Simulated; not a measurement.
Base system: SrTe in the rock salt structure (space group Fm-3m, No. 225).

```yaml
crystal:
  lattice:
    - [0.00000, 3.35951, 3.35951]
    - [3.35951, 0.00000, 3.35951]
    - [3.35951, 3.35951, 0.00000]
  atoms:
    - { symbol: Sr, position: [0.00000, 0.00000, 0.00000] }
    - { symbol: Te, position: [0.50000, 0.50000, 0.50000] }
```

Cartesian axes are those of the cell as printed.

All numbers come from PBE, PAW, 420 eV (without spin-orbit coupling).

For the base:

| Property | Value |
|---|---|
| Valence-band top at Γ | 0.00, 0.00, 0.00 eV |
| Pressure | -0.01 GPa |
| Electron mass | 1.3 mₑ along k, 0.26 mₑ across (at X) |
| Band gap | 1.78 eV |

Modification: the cell is stretched by 2.00 % along z with no lateral relaxation; the atoms relax in the strained cell.

Q: How does this affect the valence-band top at Γ, pressure, electron mass and band gap?

A: The valence-band top at Γ (three highest levels, from the VBM) changes from 0.00, 0.00, 0.00 eV to 0.00, 0.00, -0.01 eV; the pressure (mean of the normal stresses, compression positive) falls by 0.58 GPa (-0.01 GPa → -0.59 GPa); the electron mass goes from 1.3 mₑ along k, 0.26 mₑ across (at X) to 1.3 mₑ along x, 0.26 mₑ along y, 0.28 mₑ along z (at X); the band gap grows by 0.041 eV (1.78 eV → 1.83 eV).

With Te present, leaving out spin-orbit coupling can change the band edges. Masses are band curvatures over ±0.01 Å⁻¹ around the edge. Along k means along the line from Γ to the band edge. Whether these cells are dynamically stable was not tested.
